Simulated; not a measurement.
## LiBr, thickness series

Take LiBr in the rock salt structure (space group Fm-3m, No. 225; a = 5.411 Å) as the base. Axes: x, y, z lie along the cube axes.

Free-standing slabs (2 atom(s) a layer) normal to the z axis with 15 Å of vacuum; in-plane cell held at bulk.

Calculations: PBEsol, without spin-orbit coupling.

| variant | shortest interatomic distance | gap character | band gap |
|---|---|---|---|
| base | 2.706 Å | – | 4.98 eV |
| 1 layer | 2.706 Å | indirect, X → Γ | 4.59 eV |
| 2 layers | [?] | indirect, Γ–X (70 % along) → Γ | [?] |
| 3 layers | 2.571 Å | indirect, Γ–X (70 % along) → Γ | 4.90 eV |
| 4 layers | 2.574 Å | indirect, Γ–X (57 % along) → Γ | 4.92 eV |
| 5 layers | 2.572 Å | indirect, k = (0, 0.222, 0) in the run's primitive reciprocal basis → Γ | 4.92 eV |
| 6 layers | 2.573 Å | indirect, k = (0, 0.222, 0) in the run's primitive reciprocal basis → Γ | 4.92 eV |
| 7 layers | 2.571 Å | indirect, Γ–X (43 % along) → Γ | 4.92 eV |

### Question
What belongs in the blanks?

### Answer

- 2 layers, shortest interatomic distance: 2.560 Å
- 2 layers, band gap: 4.91 eV

No phonon test of stability was made. Labels are those of the standard path for the cell's own space group.
